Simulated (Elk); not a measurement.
**Worked example: self-consistent single point of LaCu₂ (P6/mmm, 3 atoms in the cell) in Elk**

Computed with LDA (PW92), all-electron FP-LAPW, Elk's shipped species files, APW+lo basis with extra local orbitals run with Elk.

This input was run:

```
tasks
  0

xctype
  3

rgkmax
  7.5

gmaxvr
  16.0

nxlo
  2

lorbcnd
  .true.

rmtscf
  0.92

lmaxi
  2

stype
  3

swidth
  0.00183747

scale
  1.889726125

avec
    4.3002897785    0.0000000514    0.0000000000
   -2.1501449338    3.7241601661    0.0000000000
    0.0000000000    0.0000000000    3.8509600000

sppath
  'species/'

atoms
  2   : nspecies
  'La.in'   : spfname
  1   : natoms; atposl, bfcmt below
  0.0000000000  0.0000000000  0.0000000000    0.0 0.0 0.0
  'Cu.in'   : spfname
  2   : natoms; atposl, bfcmt below
  0.3333333333  0.6666666667  0.5000000000    0.0 0.0 0.0
  0.6666666667  0.3333333333  0.5000000000    0.0 0.0 0.0

ngridk
  9 9 9
```

The program printed (abridged):

```
│ Elk code version 10.2.4 │

All units are atomic (Hartree, Bohr, etc.)

│ Ground-state run starting from atomic densities │

Lattice vectors :
   8.126369940      0.9713192282E-07   0.000000000
  -4.063185054       7.037642760       0.000000000
   0.000000000       0.000000000       7.277259718

Unit cell volume      :    416.1900416
Brillouin zone volume :   0.5960022794

Muffin-tin inner radius fraction :   0.1000000000E-01

Nuclei treated as point charges

Species :    1 (La)
 parameters loaded from : La.in
 name : lanthanum
 nuclear charge    :   -57.00000000
 electronic charge :    57.00000000
 atomic mass :    253209.2364
 muffin-tin radius :    2.576000000
 number of radial points in muffin-tin :    697
 atomic positions (lattice), magnetic fields (Cartesian) :
   1 :   0.00000000  0.00000000  0.00000000    0.00000000  0.00000000  0.00000000

Species :    2 (Cu)
 parameters loaded from : Cu.in
 name : copper
 nuclear charge    :   -29.00000000
 electronic charge :    29.00000000
 atomic mass :    115837.2717
 muffin-tin radius :    2.208000000
 number of radial points in muffin-tin :    497
 atomic positions (lattice), magnetic fields (Cartesian) :
   1 :   0.33333333 -0.33333333  0.50000000    0.00000000  0.00000000  0.00000000
   2 :  -0.33333333  0.33333333  0.50000000    0.00000000  0.00000000  0.00000000

Total number of atoms per unit cell :    3

Spin treatment :
 spin-unpolarised

Number of Bravais lattice symmetries :   24
Number of crystal symmetries         :   24
Crystal has inversion symmetry
Real symmetric eigensolver will be used

k-point grid :      9     9     9
k-point offset :    0.000000000       0.000000000       0.000000000
k-point set is reduced with full crystal symmetry group
Total number of k-points :       60

Muffin-tin radius times maximum |G+k| :    7.500000000
 using average radius
Maximum |G+k| for APW functions       :    3.217963387
   [... lines left out ...]
 potential will be trimmed for |G| > 2 gkmax
Constant for pseudocharge density :   10
Radial integration step length :    4

G-vector grid sizes :     42    42    40
Number of G-vectors :    28783

Maximum angular momentum used for
 APW functions                      :    8
 outer part of muffin-tin           :    6
 inner part of muffin-tin           :    2

Total nuclear charge    :   -115.0000000
Total core charge       :    70.00000000
Total valence charge    :    45.00000000
Total excess charge     :    0.000000000
Total electronic charge :    115.0000000

Effective Wigner radius, rₛ :   0.9524344118

Number of empty states         :   12
Total number of valence states :   35
Total number of core states    :   70

Conduction state local-orbitals added automatically
Total number of local-orbitals :  242

Exchange-correlation functional :      3     0     0
 Perdew-Wang/Ceperley-Alder, Phys. Rev. B 45, 13244 (1992)
 gradient requirement :    0
 local density approximation (LDA)

Smearing type :    3
 Fermi-Dirac
Smearing width :   0.1837470000E-02
Effective electronic temperature (K) :    580.2271348

Mixing type :    3
 Broyden mixing, J. Phys. A: Math. Gen. 17, L317 (1984)

Kohn-Sham potential initialised from atomic data
│ Self-consistent loop started │
│ Loop number : 1 │
 total energy                :     -11764.4229862
│ Loop number : 2 │
 total energy                :     -11768.9293362
RMS change in Kohn-Sham potential (target) :   0.7013087869     (  0.1000000000E-05)
Absolute change in total energy (target)   :    4.506350039     (  0.1000000000E-03)
│ Loop number : 3 │
 total energy                :     -11791.5135723
RMS change in Kohn-Sham potential (target) :   0.3272022105     (  0.1000000000E-05)
Absolute change in total energy (target)   :    23.71082359     (  0.1000000000E-03)
│ Loop number : 4 │
 total energy                :     -11798.4966606
RMS change in Kohn-Sham potential (target) :   0.1216963241     (  0.1000000000E-05)
Absolute change in total energy (target)   :    12.91079414     (  0.1000000000E-03)
│ Loop number : 5 │
 total energy                :     -11802.3013144
RMS change in Kohn-Sham potential (target) :   0.4369390058E-01 (  0.1000000000E-05)
Absolute change in total energy (target)   :    7.032352387     (  0.1000000000E-03)
   [... lines left out ...]
Absolute change in total energy (target)   :   0.1311620268E-02 (  0.1000000000E-03)
│ Loop number : 16 │
 total energy                :     -11796.2323284
RMS change in Kohn-Sham potential (target) :   0.7155487452E-06 (  0.1000000000E-05)
Absolute change in total energy (target)   :   0.3912177763E-03 (  0.1000000000E-03)
│ Loop number : 17 │
 total energy                :     -11796.2324117
RMS change in Kohn-Sham potential (target) :   0.3444915595E-06 (  0.1000000000E-05)
Absolute change in total energy (target)   :   0.1811283037E-03 (  0.1000000000E-03)
│ Loop number : 18 │
 total energy                :     -11796.2324685
RMS change in Kohn-Sham potential (target) :   0.1186188798E-06 (  0.1000000000E-05)
Absolute change in total energy (target)   :   0.1020283034E-03 (  0.1000000000E-03)
│ Loop number : 19 │
 total energy                :     -11796.2324618
RMS change in Kohn-Sham potential (target) :   0.1285551707E-07 (  0.1000000000E-05)
Absolute change in total energy (target)   :   0.1886346945E-04 (  0.1000000000E-03)
Convergence targets achieved

│ Loop number : 20 │

Energies :
 Fermi                       :     0.297420417263
 sum of eigenvalues          :     -7128.40567361
 electron kinetic            :      12444.5488954
 core electron kinetic       :      12018.9546851
 Coulomb                     :     -23913.0756516
 Coulomb potential           :     -19138.5501147
 nuclear-nuclear             :     -1093.08708258
 electron-nuclear            :     -26501.4270234
 Hartree                     :      3681.43845434
 Madelung                    :     -14343.8005943
 xc potential                :     -434.404454362
 exchange                    :     -317.056392600
 correlation                 :     -10.6486826552
 electron entropic           :    -0.628378542524E-03
 total energy                :     -11796.2324598

Density of states at Fermi energy :    58.98169858
 (states/Hartree/unit cell)

Estimated indirect band gap :   0.5703071385E-03
 from k-point     30 to k-point     14
Estimated direct band gap   :   0.1575903390E-01
 at k-point      2

Charges :
 core                        :    70.00000000
 valence                     :    45.00000000
 interstitial                :    5.300653139
 muffin-tins (core leakage)
  species :    1 (La)
   atom    1                 :    54.04652484     (  0.7515535380E-03)
  species :    2 (Cu)
   atom    1                 :    27.82641101     (  0.4781343008E-03)
   atom    2                 :    27.82641101     (  0.4781343008E-03)
 total in muffin-tins        :    109.6993469
 total calculated charge     :    114.9910824
 total charge                :    115.0000000
 error                       :   0.8917642024E-02

│ Self-consistent loop stopped │
```

The run converged in 20 iterations. The count includes the last loop, which Elk runs after its targets are met.

The starting cell comes from a database of computed structures (which also holds hypothetical and non-ambient phases and stackings), without a prior relaxation at this level. Spin polarisation is off. Values depend on the basis (sphere radii, cutoffs, local orbitals), which need not be converged. The log's line on a gap gives a spacing of levels on this mesh, which the program prints for metals too.

Cost on one core of a shared machine: roughly 50 s.
